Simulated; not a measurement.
The reference is MgTe in the zinc blende structure (space group F-43m, No. 216; a = 6.509 Å). Axes: x, y, z lie along the cube axes.

All numbers come from PBE (PAW, scalar-relativistic without spin-orbit coupling).

It is then changed as follows: tensile biaxial strain of 1.25 % in the plane normal to [111], as in epitaxy on a mismatched substrate; the out-of-plane cell vector and the atoms relax.

Task: What does the calculation give for the ratio −ε⊥/ε∥ and hole mass after the change?

Result: The ratio −ε⊥/ε∥ amounts to 0.78; the hole mass comes out as 0.16 mₑ out of plane, 2.0 mₑ in plane (at Γ).

Spin-orbit coupling, missing from the scalar runs, can matter with Te. The levels and masses belong to the bands next to the band gap. Effective masses come from finite differences of ±0.01 Å⁻¹. No phonon test of stability was made.
